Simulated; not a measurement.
## (BaTiO3)2/(CaTiO3)8 cubic perovskite (001) superlattice on BaTiO3 (BaTiO3 and CaTiO3 held in this type, which need not be the stable form; untilted and non-polar, as the cell's symmetry holds it, where a distortion can lie lower)

A (001) superlattice of 2 unit cells of BaTiO3 and 8 of CaTiO3 (both in the cubic perovskite type), in-plane lattice that of BaTiO3; the cell holds Ba2O30Ti10Ca8 (BaTiO3 and CaTiO3 held in this type, which need not be the stable form; untilted and non-polar, as the cell's symmetry holds it, where a distortion can lie lower).

Computed with PBE (plane waves to 420 eV, PAW). No spin–orbit coupling; the runs are not spin-polarised; PBE gaps are too small against experiment. Its k-point mesh 6×6×1, Fermi–Dirac width 0.01 eV.

The period comes out as 38.51 Å and the in-plane lattice vector comes out as 4.019 Å. The strain of bulk CaTiO3 held on this lattice, in plane and along the normal is +3.53 %, then -1.83 % and the PBE gap of the superlattice over the mesh and listed points off it is 1.65 eV.

```yaml
crystal:
  lattice:
    - [4.01929, 0.00000, 0.00000]
    - [0.00000, 4.01929, 0.00000]
    - [0.00000, 0.00000, 38.51092]
  atoms:
    - { symbol: Ba, position: [0.00000, 0.00000, 0.00035] }
    - { symbol: O, position: [0.50000, 0.50000, 0.00061] }
    - { symbol: Ti, position: [0.50000, 0.50000, 0.05266] }
    - { symbol: O, position: [0.50000, 0.00000, 0.05266] }
    - { symbol: O, position: [0.00000, 0.50000, 0.05266] }
    - { symbol: Ba, position: [0.00000, 0.00000, 0.10497] }
    - { symbol: O, position: [0.50000, 0.50000, 0.10471] }
    - { symbol: Ti, position: [0.50000, 0.50000, 0.15722] }
    - { symbol: O, position: [0.50000, 0.00000, 0.15842] }
    - { symbol: O, position: [0.00000, 0.50000, 0.15842] }
    - { symbol: Ca, position: [0.00000, 0.00000, 0.20602] }
    - { symbol: O, position: [0.50000, 0.50000, 0.20626] }
    - { symbol: Ti, position: [0.50000, 0.50000, 0.25586] }
    - { symbol: O, position: [0.50000, 0.00000, 0.25585] }
    - { symbol: O, position: [0.00000, 0.50000, 0.25585] }
    - { symbol: Ca, position: [0.00000, 0.00000, 0.30506] }
    - { symbol: O, position: [0.50000, 0.50000, 0.30523] }
    - { symbol: Ti, position: [0.50000, 0.50000, 0.35476] }
    - { symbol: O, position: [0.50000, 0.00000, 0.35474] }
    - { symbol: O, position: [0.00000, 0.50000, 0.35474] }
    - { symbol: Ca, position: [0.00000, 0.00000, 0.40413] }
    - { symbol: O, position: [0.50000, 0.50000, 0.40420] }
    - { symbol: Ti, position: [0.50000, 0.50000, 0.45370] }
    - { symbol: O, position: [0.50000, 0.00000, 0.45370] }
    - { symbol: O, position: [0.00000, 0.50000, 0.45370] }
    - { symbol: Ca, position: [0.00000, 0.00000, 0.50315] }
    - { symbol: O, position: [0.50000, 0.50000, 0.50317] }
    - { symbol: Ti, position: [0.50000, 0.50000, 0.55266] }
    - { symbol: O, position: [0.50000, 0.00000, 0.55266] }
    - { symbol: O, position: [0.00000, 0.50000, 0.55266] }
    - { symbol: Ca, position: [0.00000, 0.00000, 0.60216] }
    - { symbol: O, position: [0.50000, 0.50000, 0.60214] }
    - { symbol: Ti, position: [0.50000, 0.50000, 0.65161] }
    - { symbol: O, position: [0.50000, 0.00000, 0.65162] }
    - { symbol: O, position: [0.00000, 0.50000, 0.65162] }
    - { symbol: Ca, position: [0.00000, 0.00000, 0.70119] }
    - { symbol: O, position: [0.50000, 0.50000, 0.70111] }
    - { symbol: Ti, position: [0.50000, 0.50000, 0.75056] }
    - { symbol: O, position: [0.50000, 0.00000, 0.75057] }
    - { symbol: O, position: [0.00000, 0.50000, 0.75057] }
    - { symbol: Ca, position: [0.00000, 0.00000, 0.80026] }
    - { symbol: O, position: [0.50000, 0.50000, 0.80009] }
    - { symbol: Ti, position: [0.50000, 0.50000, 0.84946] }
    - { symbol: O, position: [0.50000, 0.00000, 0.84947] }
    - { symbol: O, position: [0.00000, 0.50000, 0.84947] }
    - { symbol: Ca, position: [0.00000, 0.00000, 0.89929] }
    - { symbol: O, position: [0.50000, 0.50000, 0.89906] }
    - { symbol: Ti, position: [0.50000, 0.50000, 0.94810] }
    - { symbol: O, position: [0.50000, 0.00000, 0.94690] }
    - { symbol: O, position: [0.00000, 0.50000, 0.94690] }
```
